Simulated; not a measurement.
Consider CdSe in the zinc blende structure (space group F-43m, No. 216; a = 6.196 Å). Axes: x, y, z lie along the cube axes.

Calculations: PBE (plane waves to 420 eV, PAW, without spin-orbit coupling), earlier PAW set.

Base values:

```
Item       Result
--------  -------
Band gap  0.49 eV
```

The change: tensile biaxial strain of 0.36 % in the plane normal to [111], as in epitaxy on a mismatched substrate; the out-of-plane cell vector and the atoms relax.

Problem. How does this affect the out-of-plane strain?

Solution. The out-of-plane strain is -0.30 %.

Problem. What does the calculation give for the band gap after the change?

Solution. The band gap decreases by 0.026 eV, from 0.49 eV to 0.47 eV.

Stability against distortions was not tested.

The program is a code for electronic structure.
